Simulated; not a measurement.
**C vacancy + C vacancy + Bi interstitial (diamond host)**

Method: PBE, PAW (plane waves to 420 eV). Cell: 64 sites, 2×2×2; final energies on a 2×2×2 shifted mesh. Sites at the start: the C site; C 1.55 Å away; midway between the emptied sites. Charged cells carry a point-charge image correction with potential alignment at far atoms. Dielectric constants: PBE linear response of the host. Host gap at this level: 4.13 eV. A cell of this size leaves errors of a few tenths of an eV. The semilocal functional narrows the gap, so deep levels can fall outside it. Spin–orbit coupling is left out, which matters for these heavy elements. Each state is the lowest found from its start.

Formation energies E_f are given with the Fermi level at the valence-band maximum. Chemical conditions: host crystal and elements as references (Δμ(C) = 0.14 eV, Δμ(Bi) = 0.00 eV; Bi taken from its element, since no compound that bounds it was computed at this level; only phases computed here count, gases as isolated molecules at 0 K). Reference phases: Bi: rhombohedral Bi, C: graphite.

| charge | moment (μB) | largest move off a lattice site (Å) | image correction with alignment (eV) | E_f, host crystal and elements as references (eV) | above the lowest spin state (eV) |
|---|---|---|---|---|---|
| +1† | fractional | 0.22 | 1.06 | – | 0.00 |
| +1† | not spin-polarised | 0.22 | 1.06 | – | 0.01 |
| 0† | fractional | 0.21 | 0.00 | 13.79 | 0.00 |
| −1† | 0.0 | 0.21 | -0.37 | – | 0.00 |
| −1† | not spin-polarised | 0.21 | -0.37 | – | 0.00 |
| −2* | fractional | 0.23 | – | – | 0.00 |

* At this level the carrier isn't localised at the defect: at charge −2 electrons occupy the conduction band. Such a state is shallow or no state of the defect, and this cell gives it no level.

† Not settled in this cell, so no level is given: charge +1: fractional moment, a level filled in part, a large or scattered potential alignment; charge 0: fractional moment, a level filled in part; charge −1: a large or scattered potential alignment.

Starting moments that weren't kept: charge +1 began with 2 μB and ended with 0.5; charge 0 began with 1 μB and ended with 0.5; charge −1 began with 2 μB and ended with 0.0; charge −2 began with 1 μB and ended with 0.5.

Flagged in the runs: a doubtful potential alignment.

All states together cost around 29 core-minutes (rough).
